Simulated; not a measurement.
For GeS₂ (model structure, started from the 3R-MoS2 type, R3m, No. 160, 3 atoms in the cell), PBE (PAW) gives:

- lattice parameter a = 3.458 Å
- lattice parameter c = 16.494 Å
- formation enthalpy = 0.151 eV/atom

Question: What does PBE-D3(BJ) (plane waves, PAW) give for the same quantities?

Answer: 
- lattice constant a: 3.427 Å (shrinks by 0.9 %)
- lattice parameter c: 15.837 Å (shrinks by 4.0 %)
- formation enthalpy: 0.037 eV/atom (shrinks by 0.114 eV/atom)

Changes are worked out from the printed values.

Unless a cell is named, each level is at its own relaxed cell (PBE 18.98, PBE-D3(BJ) 17.90 Å³/atom).

The program's density-functional and Hartree–Fock values are scalar-relativistic unless marked +SOC, with PAW data made under PBE.

A model structure was made by putting elements into a prototype or built by hand; it is no filed structure, need not be a known phase, and can be a saddle point held by its symmetry.
